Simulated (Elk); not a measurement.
Elk 10.2.4, DFT, PBE, spin-polarised, all-electron FP-LAPW, Elk's shipped species files: a generated cell (prototype structure at a guessed volume, not a measured phase) of FeOs (space group R-3m), 2 atoms, spin-polarised from a ferromagnetic start. Basis and mesh were picked for this test and aren't claimed converged.

| Quantity | Value |
|---|---|
| cell | 4.55, 4.55, 4.55 Å; 34.2, 34.2, 34.2° |
| task | ground state |
| xctype | 20 |
| spinpol | true |
| reducebf | 0.5 |
| swidth | 0.004 Hartree |
| k mesh (ngridk) | 10×10×10 |
| maxscl | 100 |
| rgkmax | 7 (default) |
| empty states an atom (nempty) | 4 (default) |
| epspot (Hartree) | 1e-06 (default) |
| epsengy (Hartree) | 0.0001 (default) |
| k-points after symmetry (for each spin) | 116 |
| largest matrix size | 127 |
| valence states | 62 |

Settings of this run: mixtype = 3, mixsdb = 5, broydpm = [0.1, 0.15], tefvit = false; 4 threads, 1 BLAS thread.

```tsv
loop	total energy (Hartree)	RMS change in potential
1	-18545.3886655	-
2	-18545.6578833	1.470952461
3	-18545.6649315	1.458844895
4	-18552.6219242	1.127231811
5	-18564.7187616	0.7441529052
6	-18561.7612521	0.5780609469
7	-18573.6493486	0.2649090515
8	-18550.1587435	0.1332366962
9	-18553.4554197	0.7194596901E-01
10	-18554.0782031	0.5670586429E-01
11	-18555.1347140	0.1291971578E-01
12	-18555.3743208	0.1909925770E-01
13	-18554.8766258	0.7626503729E-02
14	-18554.9135553	0.8909000023E-02
…	…	…
24	-18554.9072366	0.3425514193E-03
25	-18554.9098081	0.2900823761E-03
26	-18554.9105361	0.3075263412E-03
27	-18554.9193865	0.2205946071E-03
28	-18554.9277122	0.2211585507E-03
29	-18554.9233913	0.2725850182E-03
30	-18554.9273852	0.1617695109E-03
31	-18554.9310050	0.2643295316E-04
…	…	…
39	-18554.9316439	0.2387276823E-05
40	-18554.9318270	0.1283771680E-05
41	-18554.9318197	0.1170559640E-05
42	-18554.9318022	0.1134984330E-05
43	-18554.9318019	0.1067046999E-05
44	-18554.9318005	0.1017858448E-05
45	-18554.9317880	0.9361894739E-06
46	-18554.9317521	-
```

It converged after 46 self-consistent loops.

### Question
Which change of one setting makes this cycle converge in far fewer steps?

### Answer
One answer among several that fit: broydpm = [0.4, 0.15] (default) (25 self-consistent loops) or broydpm = [0.7, 0.15] (25 self-consistent loops), all else kept. The other changes of this size gave: broydpm = [0.4, 0.5] (27); broydpm = [0.2, 0.15] (35); broydpm = [0.4, 0.01] (38); broydpm = [0.05, 0.15] (53). The first change moves the result by: energy 0.81 meV/atom, site moment sizes under 0.001 μB. Counts are of single runs.
